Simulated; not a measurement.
A working input for DyAu₃ (Pmmn, 8 atoms in the cell) (DFT, PBEsol, plane waves, PAW files made with PBE):

Input:
```yaml
crystal:
  lattice:
    - [4.99672000, 0.00000000, 0.00000000]
    - [0.00000000, 6.20756000, 0.00000000]
    - [0.00000000, 0.00000000, 5.09633000]
  atoms:
    - { symbol: Dy, position: [0.50000000, 0.50000000, 0.65587000], spin: 5.0 }
    - { symbol: Dy, position: [0.00000000, 0.00000000, 0.34413000], spin: 5.0 }
    - { symbol: Au, position: [0.50000000, 0.75749000, 0.16111000] }
    - { symbol: Au, position: [0.50000000, 0.24251000, 0.16111000] }
    - { symbol: Au, position: [0.00000000, 0.74251000, 0.83889000] }
    - { symbol: Au, position: [0.00000000, 0.25749000, 0.83889000] }
    - { symbol: Au, position: [0.00000000, 0.50000000, 0.33244000] }
    - { symbol: Au, position: [0.50000000, 0.00000000, 0.66756000] }
kpoints:
  mp_grid: { grid: [4, 3, 4] }
hamiltonian:
  xc: pbesol
  pseudopotentials: { paw: { folder: ./paw }, kind: paw }
magnetization:
  spin_polarized: true
scf:
  occupations: { method: cold, width: 0.272 }
output:
  forces: true
  eigenvalues: true
  stress: true
```

The run converged, with 62 iterations in all over 5 SCF loops: free energy E − TS (on the zero of these files) -99051.7213 eV; Fermi level (on the code's own zero) 18.06 eV; pressure -2.54 GPa; largest force (vector length) 0.159 eV/Å; size of the cell's spin moment 9.47 μB. Each of these slips is then made, one at a time:

(1)
```diff
-  mp_grid: { grid: [4, 3, 4] }
+  mp_grid: { grid: [1, 1, 1] }
```

(2)
```diff
-  occupations: { method: cold, width: 0.272 }
+  occupations: { method: fixed }
```

**Question.** Predict the outcome of each change.

**Answer.** 
(1) A single k-point for a small metallic cell. The run converged in 43 iterations without an error; against the sound input the free energy goes up by 383 meV/atom, the pressure goes from -2.54 to -0.96 GPa, the largest force goes from 0.159 to 0.623 eV/Å and the size of the net moment moves little (1.18 to 1.20 μB/atom).

(2) Fixed occupations in a spin-polarised run with a free moment. The program stopped before any SCF iteration.
```
Error: inconsistent input (scf.occupations.method, magnetization): a σ = 0 step fill (method: fixed, or a smearing width below the step floor) with no hard lock on the total moment puts the same N_el/2 bands in each spin channel, which gives a total moment of zero, but the starting moments sum to +10.0000 μB; make the starting moments (crystal.atom [...]
```

The starting cell comes from a database of computed structures (which also holds hypothetical and non-ambient phases and stackings), without a prior relaxation at this level. An earlier SCF loop of the sound run reached a lower energy (-99051.954 eV) than the last one, so the state printed may not be the lowest. The f electrons are in the valence without U or exact exchange, which can misplace them near the Fermi level. Spin-orbit terms, which matter for f shells, are left out. The program's pressure includes its estimate of the finite-basis (Pulay) stress. Without a gap this mesh is coarse (it stands for a supercell whose shortest vector is 19 Å).

Left out of this page: 4 runs of the series with a known weakness of the program.
